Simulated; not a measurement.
The starting structures come from a database of crystals and need not be the phases stable at ambient conditions.

 Where the default PAW files enter, the runs use the earlier of the program's two default sets.

Evanescent states of CaZn(CO3)2 (R-3, not sure to be the ambient phase, 10 atoms a cell, 11.2 Å³ an atom, -6 GPa at this level) along the normal of (101)

Level of theory: r2SCAN (plane waves, PAW).

The gap is the functional's own, uncorrected, and κ follows it; spin-orbit coupling is left out. Mid-gap values are interpolated between the computed energies.

Energies count from the valence-band top; κ is the least over a 8×6 mesh across the current.

```json
[
 {"E (eV)": "0.11", "κ (1/Å)": "0.176", "where": "Γ"},
 {"E (eV)": "0.33", "κ (1/Å)": "0.288", "where": "Γ"},
 {"E (eV)": "0.55", "κ (1/Å)": "0.355", "where": "Γ"},
 {"E (eV)": "0.77", "κ (1/Å)": "0.404", "where": "Γ"},
 {"E (eV)": "0.99", "κ (1/Å)": "0.444", "where": "Γ"},
 {"E (eV)": "1.21", "κ (1/Å)": "___", "where": "Γ"},
 {"E (eV)": "1.43", "κ (1/Å)": "___", "where": "Γ"},
 {"E (eV)": "1.65", "κ (1/Å)": "___", "where": "Γ"},
 {"E (eV)": "1.87", "κ (1/Å)": "___", "where": "Γ"},
 {"E (eV)": "2.09", "κ (1/Å)": "___", "where": "Γ"},
 {"E (eV)": "2.31", "κ (1/Å)": "___", "where": "Γ"},
 {"E (eV)": "2.53", "κ (1/Å)": "___", "where": "Γ"},
 {"E (eV)": "2.75", "κ (1/Å)": "___", "where": "Γ"},
 {"E (eV)": "2.97", "κ (1/Å)": "___", "where": "Γ"},
 {"E (eV)": "3.19", "κ (1/Å)": "___", "where": "Γ"},
 {"E (eV)": "3.41", "κ (1/Å)": "___", "where": "Γ"},
 {"E (eV)": "3.63", "κ (1/Å)": "0.392", "where": "Γ"},
 {"E (eV)": "3.85", "κ (1/Å)": "0.369", "where": "off Γ"},
 {"E (eV)": "4.07", "κ (1/Å)": "0.321", "where": "off Γ"},
 {"E (eV)": "4.29", "κ (1/Å)": "0.256", "where": "off Γ"},
 {"E (eV)": "4.51", "κ (1/Å)": "0.158", "where": "off Γ"}
]
```

### Question
Fill in the missing entries.

### Answer

- 1.21, κ (1/Å): 0.466
- 1.43, κ (1/Å): 0.469
- 1.65, κ (1/Å): 0.469
- 1.87, κ (1/Å): 0.468
- 2.09, κ (1/Å): 0.466
- 2.31, κ (1/Å): 0.461
- 2.53, κ (1/Å): 0.455
- 2.75, κ (1/Å): 0.448
- 2.97, κ (1/Å): 0.438
- 3.19, κ (1/Å): 0.425
- 3.41, κ (1/Å): 0.410
